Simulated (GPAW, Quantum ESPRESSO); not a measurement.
A GPAW input for a self-consistent single point of NiAgO2 (R-3m, 4 atoms in the cell) (DFT LDA (Perdew-Wang 92), plane waves, GPAW PAW datasets LDA (gpaw-data 1.0.1)):

```python
from ase import Atoms
from ase.units import GPa
from gpaw import GPAW, PW

atoms = Atoms(['Ni', 'Ag', 'O', 'O'],
              cell=[[1.501335, 0.866796, 6.159483],
                    [-1.501335, 0.866796, 6.159483],
                    [0.000000, -1.733592, 6.159483]],
              scaled_positions=[[0.500000, 0.500000, 0.500000],
                                [0.000000, 0.000000, 0.000000],
                                [0.888086, 0.888086, 0.888086],
                                [0.111914, 0.111914, 0.111914]],
              pbc=True)

atoms.set_initial_magnetic_moments([2.0, 0.0, 0.0, 0.0])

calc = GPAW(spinpol=True,
            mode=PW(900),
            xc='LDA',
            kpts={'size': (8, 8, 8), 'gamma': True},
            occupations={'name': 'methfessel-paxton', 'width': 0.1, 'order': 0},
            nbands=-8,
            convergence={'density': 1e-05},
            symmetry={'symmorphic': False, 'tolerance': 0.0005},
            maxiter=150)

atoms.calc = calc

energy = atoms.get_potential_energy()
print('Energy (eV):', round(energy, 6))
forces = atoms.get_forces()
print('Forces (eV/Ang):')
print(forces.round(5))
stress = atoms.get_stress()
print('Stress (GPa, Voigt):', (stress / GPa).round(4))
```

Q: Translate this input to Quantum ESPRESSO.

A: This is the input that was run; spellings and numerical settings could be chosen otherwise.

```fortran
&control
  calculation = 'scf',
  prefix = 'NiAgO2',
  outdir = './work',
  pseudo_dir = './',
  tprnfor = .true.,
  tstress = .true.,
/
&system
  ibrav = 0,
  nat = 4,
  ntyp = 3,
  ecutwfc = 50,
  ecutrho = 400,
  occupations = 'smearing',
  smearing = 'gauss',
  degauss = 0.0073499,
  nspin = 2,
  starting_magnetization(1) = 0.111,
/
&electrons
  conv_thr = 1.0d-9,
  mixing_beta = 0.2,
/
ATOMIC_SPECIES
Ni    58.6934  ni_lda_v1.4.uspp.F.UPF
Ag   107.8682  ag_lda_v1.4.uspp.F.UPF
O     15.9990  o_lda_v1.2.uspp.F.UPF
ATOMIC_POSITIONS crystal
Ni    0.50000000    0.50000000    0.50000000
Ag    0.00000000    0.00000000    0.00000000
O     0.88808600    0.88808600    0.88808600
O     0.11191400    0.11191400    0.11191400
K_POINTS automatic
8 8 8  0 0 0
CELL_PARAMETERS angstrom
   1.50133486     0.86679608     6.15948300
  -1.50133486     0.86679608     6.15948300
   0.00000000    -1.73359217     6.15948300
```

Basis settings and potentials, where a program has them, do not carry over. This input uses DFT, LDA (PZ), plane waves, GBRV 1.5 ultrasoft (LDA) pseudopotentials. LDA parametrisations can differ slightly between programs.

The starting cell comes from a database of computed structures (which also holds hypothetical and non-ambient phases and stackings), without a prior relaxation at this level.
